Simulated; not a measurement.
Consider this model of amorphous Ti17Al14C17O3. The frame is taken from the quench, at a set temperature of 300 K (mean kinetic temperature of the stretch 308 K), run with the CHGNet potential and a short-range wall. O atoms were pushed apart under 1.9 Å during the dynamics, to hinder bonds among them. The volume is set by the preparation, not predicted. It is a model cell: composition and starting density were chosen by hand, and all elements were melted together. Levels lie close to the Fermi energy in this frame, and no moments were tried. The stretch lasted under a few ps.

```yaml
crystal:
  lattice:
    - [8.49170, 0.00000, 0.00000]
    - [0.00000, 8.49170, 0.00000]
    - [0.00000, 0.00000, 8.49170]
  atoms:
    - { symbol: Ti, position: [0.26395, 0.31005, 0.57344] }
    - { symbol: Ti, position: [0.95698, 0.73871, 0.32236] }
    - { symbol: Ti, position: [0.45635, 0.51098, 0.94035] }
    - { symbol: Ti, position: [0.72957, 0.71039, 0.08163] }
    - { symbol: Ti, position: [0.09541, 0.39328, 0.04049] }
    - { symbol: Ti, position: [0.12431, 0.15272, 0.31123] }
    - { symbol: Ti, position: [0.43987, 0.30538, 0.22445] }
    - { symbol: Ti, position: [0.90747, 0.02910, 0.07012] }
    - { symbol: Ti, position: [0.58401, 0.34468, 0.66864] }
    - { symbol: Ti, position: [0.09572, 0.55882, 0.74761] }
    - { symbol: Ti, position: [0.48175, 0.61814, 0.27683] }
    - { symbol: Ti, position: [0.19173, 0.82268, 0.55573] }
    - { symbol: Ti, position: [0.79024, 0.48992, 0.86904] }
    - { symbol: Ti, position: [0.40904, 0.03029, 0.58513] }
    - { symbol: Ti, position: [0.54782, 0.81276, 0.82261] }
    - { symbol: Ti, position: [0.91833, 0.81764, 0.81449] }
    - { symbol: Ti, position: [0.80792, 0.41345, 0.26316] }
    - { symbol: Al, position: [0.33618, 0.09946, 0.93696] }
    - { symbol: Al, position: [0.56002, 0.98216, 0.11827] }
    - { symbol: Al, position: [0.63214, 0.23444, 0.98440] }
    - { symbol: Al, position: [0.64551, 0.85290, 0.39540] }
    - { symbol: Al, position: [0.15762, 0.51418, 0.34516] }
    - { symbol: Al, position: [0.31473, 0.88606, 0.27068] }
    - { symbol: Al, position: [0.76974, 0.09904, 0.74534] }
    - { symbol: Al, position: [0.22018, 0.72588, 0.02898] }
    - { symbol: Al, position: [0.90496, 0.33509, 0.56665] }
    - { symbol: Al, position: [0.77141, 0.61866, 0.56649] }
    - { symbol: Al, position: [0.68655, 0.15798, 0.40846] }
    - { symbol: Al, position: [0.42022, 0.61009, 0.60241] }
    - { symbol: Al, position: [0.07296, 0.11872, 0.78312] }
    - { symbol: Al, position: [0.92054, 0.98772, 0.51013] }
    - { symbol: C, position: [0.74079, 0.65120, 0.32320] }
    - { symbol: C, position: [0.60367, 0.58529, 0.74164] }
    - { symbol: C, position: [0.46860, 0.42589, 0.45044] }
    - { symbol: C, position: [0.64082, 0.44093, 0.07792] }
    - { symbol: C, position: [0.46818, 0.76984, 0.07089] }
    - { symbol: C, position: [0.17078, 0.07858, 0.55140] }
    - { symbol: C, position: [0.98505, 0.75298, 0.06073] }
    - { symbol: C, position: [0.42854, 0.81239, 0.46226] }
    - { symbol: C, position: [0.95547, 0.75772, 0.58435] }
    - { symbol: C, position: [0.37036, 0.31474, 0.81169] }
    - { symbol: C, position: [0.47821, 0.24085, 0.46537] }
    - { symbol: C, position: [0.28356, 0.50452, 0.14328] }
    - { symbol: C, position: [0.26635, 0.75103, 0.78236] }
    - { symbol: C, position: [0.72505, 0.94055, 0.93190] }
    - { symbol: C, position: [0.31646, 0.91883, 0.79185] }
    - { symbol: C, position: [0.98493, 0.60985, 0.96482] }
    - { symbol: C, position: [0.20513, 0.33262, 0.82453] }
    - { symbol: O, position: [0.25078, 0.17442, 0.12164] }
    - { symbol: O, position: [0.94524, 0.23981, 0.17379] }
    - { symbol: O, position: [0.98052, 0.97399, 0.30341] }
```

Level of theory: PBE, scalar-relativistic without spin-orbit coupling (plane waves to 420 eV, PAW). Sampling: one k-point at (1/4, 1/4, 1/4); Fermi-Dirac width 0.1 eV; no spin polarisation. One k-point is coarse where levels lie close to the Fermi energy, as here: forces can move by some tenths of an eV/Å on a denser mesh.

Q: What static pressure (without the ions' kinetic part) does the frame have on this sampling and cutoff?

A: 4.13 GPa

Q: Predict the force on each atom.

A: 
```
atom     Fx     Fy     Fz
----  -----  -----  -----
Ti1   -0.82   0.04   0.30
Ti2    0.77   0.69  -0.71
Ti3   -0.78   0.77   0.42
Ti4   -0.05  -0.10  -0.03
Ti5    0.60  -1.12   0.20
Ti6    0.28   0.18   0.15
Ti7   -0.76  -0.40   0.17
Ti8   -0.04  -1.10   0.30
Ti9   -1.14  -0.07   0.36
Ti10   0.69   0.25  -0.69
Ti11   0.23  -1.06   0.22
Ti12   0.05  -0.01   0.83
Ti13  -0.43  -1.52  -0.03
Ti14   1.55   0.86  -0.31
Ti15  -0.13   0.62   1.00
Ti16  -0.45   0.19   0.99
Ti17  -0.43  -0.27  -0.59
Al18   0.49   0.72   0.68
Al19   1.24   0.31  -0.31
Al20   0.21  -0.48  -0.90
Al21   0.15   1.10   0.19
Al22   0.59  -0.57   0.57
Al23  -0.04   0.21  -0.21
Al24  -1.17  -0.17   0.63
Al25   0.36  -0.90  -0.19
Al26   0.55  -0.17   0.23
Al27  -0.05  -0.68  -0.08
Al28   0.02  -0.10  -0.18
Al29  -0.72  -0.27  -0.59
Al30   0.08   0.28  -0.93
Al31   0.71   0.07   1.20
C32   -1.28   0.05   0.77
C33    0.51   0.40  -0.55
C34    0.14  -1.73  -0.13
C35   -0.24   1.20   1.24
C36   -0.41  -0.94  -0.17
C37   -1.13   0.09  -0.09
C38    0.10   1.03   0.27
C39    0.29  -1.37   0.09
C40    0.95   0.03  -1.15
C41    1.66  -0.80  -1.38
C42   -0.42   2.17  -0.50
C43    0.80   0.18  -0.10
C44   -0.20   0.12   0.97
C45    0.49  -0.16   0.17
C46   -0.32  -0.82  -1.12
C47   -1.17   1.38   0.20
C48   -0.75   0.11   0.42
O49   -0.35   0.80  -0.17
O50    0.72   0.99  -0.54
O51   -0.97  -0.03  -0.90
```
(forces in eV/Å)
